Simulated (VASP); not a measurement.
## PtTe2: transverse stress against strain

PtTe2 (1T layered, P-3m1, 25.919 Å³/atom and stress up to 0.06 GPa in the relaxed cell, c along z) under a strain ε along c (axis z), the other axes held. PBE in VASP (plane waves, PAW), 480 eV, 14×14×10 Γ-centred mesh, Methfessel-Paxton smearing 0.10 eV; ions are relaxed, or left where forces stay under 0.02 eV/Å, within the symmetry of each cell. Against the start cell, which lies near the measured one, the relaxed cell differs by 5.9 % in volume and 3.1 % in c; the values below rest on it. Stress is positive for a compressed cell.

Here s stands for strain and y for stress xx.

| strain (%) | stress xx (GPa) |
|---|---|
| -3.00 | ? |
| -1.50 | 0.49 |
| -1.00 | 0.34 |
| -0.50 | 0.21 |
| 0.00 | 0.06 |
| 0.50 | -0.05 |
| 1.00 | -0.17 |
| 1.50 | -0.29 |

### Question
Fit y against s with a straight line, and predict the withheld value at s = -3.00.

### Answer
Means: s 0, y 0.084. About the means, the sum of products is -1.8100 and the sum of squares of s is 7.0000; the slope is their ratio. Least squares gives y = 0.084 - 0.2586·s. Residuals (row less fit): 0.018, -0.003, -0.003, -0.024, -0.005, 0.005, 0.014; standard error 0.015 (degrees of freedom: 5). The slope gives the elastic constant C13 = about 26 GPa. At the withheld row, y = 0.084 - 0.2586 × (-3.0) = 0.860 GPa. The calculation gives 0.98 GPa, 0.120 GPa above the prediction (9.4 % of the range of y in the table). The row lies outside the fitted rows, so this is an extrapolation. From the scatter of the fitted rows alone, a prediction at this place has a standard error of 0.024 GPa, so the miss is 5.0 times that.

A polynomial of degree 2 through the 12 other runs of the series gives 0.98 there, so most of the miss is curvature that the fit leaves out. In a metal these values are sensitive to mesh and smearing; energies are taken to zero smearing, stresses follow the free energy. The runs aren't spin-polarised. Spin-orbit coupling is left out, which can shift these values for the heavy elements here. Rows are the converged runs of the series near zero and its far end, less any whose ions stayed unrelaxed beside relaxed ones; series whose fitted rows scatter by over a few per cent of the range, as at a crossing or softening among them, aren't shown in this form. Most that stay on the fit to the last digits aren't either.
